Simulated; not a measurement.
Base system: Zr in the hcp (Mg type) structure (space group P6_3/mmc, No. 194; relaxed with 0.1 eV smearing).

```xyz
2
Lattice="3.2304 0.0000 0.0000 -1.6152 2.7976 0.0000 0.0000 0.0000 5.1788" Properties=species:S:1:pos:R:3 pbc="T T T"
Zr     1.6152     0.9325     3.8841
Zr     0.0000     1.8651     1.2947
```

Cartesian axes are those of the cell as printed.

All numbers come from DFT with PBE, PAW potentials and a 420 eV plane-wave cutoff, scalar-relativistic without spin-orbit coupling.

One thing is altered: uniaxial strain ε_xx = +1.50 %, all other strain components held at zero, atoms relaxed at fixed cell.

Q: Predict the new stress and energy relative to the base.

A: The stress (xx, yy, zz, yz, xz, xy; compression positive) amounts to (-2.0, -1.0, -1.0, 0.0, 0.0, 0.0) GPa; the energy goes up by 2.2 meV/atom.

Stability against distortions was not tested. All final runs are without spin polarisation.
